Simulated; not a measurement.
Consider a (001) superlattice of 3 double layers of ZnS and 1 of ZnTe (both in the zinc blende type), in-plane lattice that of ZnTe; the cell holds Zn4S3Te1.

All values below come from PBE (plane waves to 420 eV, PAW). No spin–orbit coupling; with elements this heavy it can move edges by tenths of an eV. Its k-point mesh 6×6×3, Fermi–Dirac width 0.01 eV.

Question: Predict its period and gap.

Answer: 
* **period**: 9.89 Å
* **in-plane lattice vector**: 4.370 Å
* **strain of bulk ZnS held on this lattice, in plane and along the normal**: +13.53 %, then -17.06 %
* **PBE gap of the superlattice over the mesh and listed points off it**: 0.99 eV
